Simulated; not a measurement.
Surface energy of the (31-43) surface of hcp Ru in its 1x1 cell, outermost plane spacing 0.10 Å in the ideal cut, worked from total energies, which count from the potentials' own zero.

All values below come from PBE (plane waves to 420 eV, PAW).

Set-up: 36 atoms, 10.2 Å thick at the start (thin: gaps and levels are the slab's own); mesh 8x4x1; 0.1 eV smearing; dipole correction on; all atoms relaxed; start symmetry kept, larger cells not searched; no spin, no spin-orbit, no U.

```json
[
 {"quantity": "slab, Ru36", "value": "-211614.3463 eV"},
 {"quantity": "bulk cell, Ru2, on the slab's in-plane mesh", "value": "-11757.3762 eV"},
 {"quantity": "area of one face", "value": "46.311 Å²"}
]
```

Question: What surface energy follows, as the mean over the slab's two faces?

Answer: the slab holds N = 18 bulk cells, so E(slab) − N·E(bulk) = 18.426 eV. Divided by 2A = 92.62 Å² this is 198.9 meV/Å², and with 1 eV/Å² = 16.02 J/m², γ = 3.19 J/m².
